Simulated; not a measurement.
Consider this model of molten Ti20O39F2. The frame is taken from the liquid, at a set temperature of 2600 K (mean kinetic temperature of the stretch 2706 K), run with the CHGNet potential and a short-range wall. O and F atoms were pushed apart under 1.9 Å during the dynamics, to hinder bonds among them. The volume is set by the preparation, not predicted. It is a model cell: composition and starting density were chosen by hand, and all elements were melted together. The stretch lasted under a few ps.

```
Ti20F2O39
1.0
    9.08832     0.00000     0.00000
    0.00000     9.08832     0.00000
    0.00000     0.00000     9.08832
Ti O F
20 39 2
Cartesian
  7.41754   3.20277   4.39673
  5.84076   5.66647   1.91871
  8.31334   8.17658   6.09394
  1.21725   0.32564   3.88087
  6.17998   7.73188   8.85553
  4.95548   8.87229   6.52308
  4.29536   0.61480   1.26264
  6.44989   5.98822   5.44782
  0.76727   6.97105   0.13907
  3.12863   2.71268   8.76368
  8.37404   4.67787   7.46273
  1.23208   2.27817   5.79767
  6.86498   1.83519   7.91152
  6.99386   8.35438   3.15507
  0.74421   1.25850   0.38552
  3.20928   5.05284   1.74618
  4.32610   2.56606   4.67816
  2.30234   6.95628   5.63840
  3.59165   5.27339   7.65197
  0.34789   3.87896   2.23069
  5.41072   6.31721   6.97280
  8.01179   4.52211   5.34119
  0.35773   0.91168   5.51154
  6.87966   1.00989   3.41513
  0.10544   2.81799   4.05865
  6.09843   8.05499   5.34857
  3.25582   8.64264   5.85984
  2.73172   4.31010   8.87518
  1.92155   3.63940   2.47898
  4.21813   1.43627   2.81592
  6.96016   3.90035   7.93933
  7.24930   7.49782   1.45952
  6.29659   6.36846   3.49267
  2.90993   5.42157   5.65869
  5.67614   4.10642   5.03953
  0.49393   3.16156   0.35823
  0.98110   3.89479   6.94403
  1.15689   5.76543   1.95611
  0.73933   0.79081   2.24556
  4.07142   6.21095   2.50698
  8.59466   5.93459   9.01505
  5.28606   6.22394   0.13672
  4.72548   4.11699   1.74920
  2.69648   1.61224   0.98162
  6.90436   8.87875   7.32083
  0.87480   7.58898   6.77680
  2.06171   1.69223   7.73602
  1.84186   7.64944   3.85378
  8.61410   8.26032   4.25487
  2.58065   2.27786   4.48582
  7.65033   6.50503   6.55960
  2.29956   6.41651   8.62654
  8.05937   1.38848   8.84681
  4.86603   1.57440   6.10350
  4.46054   8.43461   8.29277
  5.62359   8.50981   1.62023
  0.56481   8.63308   8.93290
  7.66514   4.66791   2.66295
  5.32575   1.88960   8.76121
  7.41944   1.91954   6.12139
  3.70873   3.42575   7.03404
```

All values below come from PBE, scalar-relativistic without spin-orbit coupling (plane waves to 420 eV, PAW). Sampling: the zone centre alone; Fermi-Dirac width 0.1 eV; no spin polarisation.

Q: What static pressure (without the ions' kinetic part) does the frame have on this sampling and cutoff?

A: 7.36 GPa

Q: Which atoms bear the largest forces, and how large is the r.m.s. force component?

A: Ti18 (8.21 eV/Å along [-0.31, 0.92, -0.25]), Ti12 (7.68 eV/Å along [0.30, 0.87, 0.40]), Ti10 (7.05 eV/Å along [0.27, -0.92, -0.28]), O29 (6.82 eV/Å along [0.97, -0.08, 0.21]), Ti16 (6.28 eV/Å along [-0.96, -0.28, -0.10]), O41 (6.10 eV/Å along [-0.65, -0.57, -0.51]), Ti13 (5.76 eV/Å along [-0.72, 0.43, -0.54]), O52 (5.29 eV/Å along [0.84, -0.03, -0.55]). The r.m.s. component is 2.13 eV/Å.
